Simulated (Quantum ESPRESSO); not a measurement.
```
CELL_PARAMETERS angstrom
      3.19395     0.00000     0.00000
      0.00000     3.19395     0.00000
      0.00000     0.00000    36.96585
ATOMIC_POSITIONS crystal
  Si 0.50000 0.50000 0.08769
  Si 0.00000 0.00000 0.91231
  Mo 0.00000 0.00000 0.05282
  Si 0.00000 0.00000 0.98204
  Si 0.50000 0.50000 0.01796
  Mo 0.50000 0.50000 0.94717
```

Method: PBE, PseudoDojo standard norm-conserving (PBE) pseudopotentials (plane waves; Quantum ESPRESSO).

The set-up and first iterations of a Quantum ESPRESSO log for a (001) slab of MoSi2 (cut from a parent of space group no. 139; 6 atoms in the cell):

```
     Message from routine setup:
     using ibrav=0 with symmetry is DISCOURAGED, use correct ibrav instead
     G-vector sticks info
     --------------------
     sticks:   dense  smooth     PW     G-vecs:    dense   smooth      PW
     Sum         933     933    261               246049   246049   37135

     bravais-lattice index     =            0
     lattice parameter (alat)  =       6.0357  a.u.
     unit-cell volume          =    2544.7991 (a.u.)^3
     number of atoms/cell      =            6
     number of atomic types    =            2
     number of electrons       =        44.00
     number of Kohn-Sham states=           26
     kinetic-energy cutoff     =      80.0000  Ry
     charge density cutoff     =     320.0000  Ry
     scf convergence threshold =      1.0E-11
     mixing beta               =       0.2000
     number of iterations used =            8  local-TF  mixing
     Exchange-correlation= PBE
   [... lines left out ...]
         6        Mo     tau(   6) = (  0.5000000  0.5000000 -0.0528260  )

     number of k points=     6  Gaussian smearing, width (Ry)=  0.0073
                       cart. coord. in units 2pi/alat
        k(    1) = (   0.0000000   0.0000000   0.0000000), wk =   0.0800000
        k(    2) = (   0.0000000   0.2000000   0.0000000), wk =   0.3200000
        k(    3) = (   0.0000000   0.4000000   0.0000000), wk =   0.3200000
        k(    4) = (   0.2000000   0.2000000   0.0000000), wk =   0.3200000
        k(    5) = (   0.2000000   0.4000000   0.0000000), wk =   0.6400000
        k(    6) = (   0.4000000   0.4000000   0.0000000), wk =   0.3200000

     Dense  grid:   246049 G-vectors     FFT dimensions: (  36,  36, 400)

 ----2D----2D----2D----2D----2D----2D----2D----2D----2D----2D----2D----2D
  The code is running with the 2D cutoff
  Please refer to:
  Sohier, T., Calandra, M., & Mauri, F. (2017),
  Density functional perturbation theory for gated two-dimensional heterostructures:
  Theoretical developments and application to flexural phonons in graphene.
  Physical Review B, 96(7), 75448. https://doi.org/10.1103/PhysRevB.96.075448
 ----2D----2D----2D----2D----2D----2D----2D----2D----2D----2D----2D----2D

     Initial potential from superposition of free atoms

     starting charge      43.9947, renormalised to      44.0000

     negative rho (up, down):  7.559E-05 0.000E+00
     Self-consistent Calculation

     iteration #  1     ecut=    80.00 Ry     beta= 0.20

---- Real-time Memory Report at c_bands before calling an iterative solver
           278 MiB given to the printing process from OS
           249 MiB allocation reported by mallinfo(arena+hblkhd)
------------------

     negative rho (up, down):  3.975E-05 0.000E+00

     total energy              =    -315.04056943 Ry
     estimated scf accuracy    <       0.57355436 Ry

     iteration #  2     ecut=    80.00 Ry     beta= 0.20

---- Real-time Memory Report at c_bands before calling an iterative solver
           428 MiB given to the printing process from OS
           332 MiB allocation reported by mallinfo(arena+hblkhd)
------------------

     negative rho (up, down):  8.542E-04 0.000E+00

     total energy              =    -315.14726275 Ry
     estimated scf accuracy    <       0.58217192 Ry

     iteration #  3     ecut=    80.00 Ry     beta= 0.20

---- Real-time Memory Report at c_bands before calling an iterative solver
           434 MiB given to the printing process from OS
           340 MiB allocation reported by mallinfo(arena+hblkhd)
------------------

     negative rho (up, down):  1.325E-04 0.000E+00

     total energy              =    -314.96824428 Ry
     estimated scf accuracy    <       0.88864790 Ry
```

### Question
Will this run converge, and how will it end?

### Answer
The run ended unconverged after 100 iterations. It missed only its very tight threshold of 1.0E-11 Ry: the estimated scf accuracy had come down to 5.7E-11 Ry, and the total energy had all but settled. The log goes on:

```
   [... 95 blocks of this kind left out ...]

     iteration # 99     ecut=    80.00 Ry     beta= 0.20

---- Real-time Memory Report at c_bands before calling an iterative solver
   [... lines left out ...]
           392 MiB allocation reported by mallinfo(arena+hblkhd)
------------------

     negative rho (up, down):  9.405E-07 0.000E+00

     total energy              =    -314.96622676 Ry
     estimated scf accuracy    <          7.1E-11 Ry

     iteration #100     ecut=    80.00 Ry     beta= 0.20

---- Real-time Memory Report at c_bands before calling an iterative solver
           497 MiB given to the printing process from OS
           392 MiB allocation reported by mallinfo(arena+hblkhd)
------------------

     negative rho (up, down):  7.073E-07 0.000E+00

     total energy              =    -314.96622673 Ry
     estimated scf accuracy    <          5.7E-11 Ry
     End of self-consistent calculation

     convergence NOT achieved after 100 iterations: stopping

   JOB DONE.
```

The starting cell has typed, rounded lattice constants, without a prior relaxation at this level. The slab is cut from that crystal, and its faces are unrelaxed. Its lattice was rescaled by up to half a per cent.

The run was DFT, PBE, plane waves, PseudoDojo standard norm-conserving (PBE) pseudopotentials. Main settings of its input:

ecutwfc: 80 Ry
occupations: smearing
smearing: gaussian
degauss: 0.0073499 Ry
mixing_mode: local-TF
potentials: {Si: Si.upf, Mo: Mo.upf}
K_POINTS: automatic 5 5 1 0 0 0
assume_isolated: 2D
conv_thr: 1e-11 Ry
mixing_beta: 0.2
